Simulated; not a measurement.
Functionals compared on the (001) surface of C54 TiSi2 in its 1x1 cell (cut with top plane 2 Si + Ti, bottom plane 2 Si + Ti), outermost plane spacing 2.14 Å in the ideal cut, in the program (plane waves, PAW). The structure was relaxed with PBE; the other rows are single points on it, each with its references at the same level. Cutoff 420 eV (500 eV for r2SCAN).

Model: 18-atom slab, Si12Ti6, 10.7 Å thick at the start, 9x9x1 mesh, Fermi-Dirac 0.1 eV, dipole correction, all atoms relaxed; held to the start's symmetry, so lower structures may exist; no spin, no spin-orbit, no U. These notes are the PBE run's.

| functional | surface energy (J/m²) | work function of the top face (eV) | rough cost of the single point |
|---|---|---|---|
| PBE | 1.90 | 3.71 | – |
| LDA | 2.26 | 3.96 | very roughly 2.3 core-minutes |
| PBEsol | … | … | roughly 2.5 core-minutes |
| RPBE | 1.73 | 3.59 | around 2.2 core-minutes (rough) |
| r2SCAN | 2.03 | 3.70 | about 4 core-minutes (a rough figure) |

### Question
Complete the blanks.

### Answer

- PBEsol, surface energy (J/m²): 2.16
- PBEsol, work function of the top face (eV): 3.78

The program is a code for electronic structure.
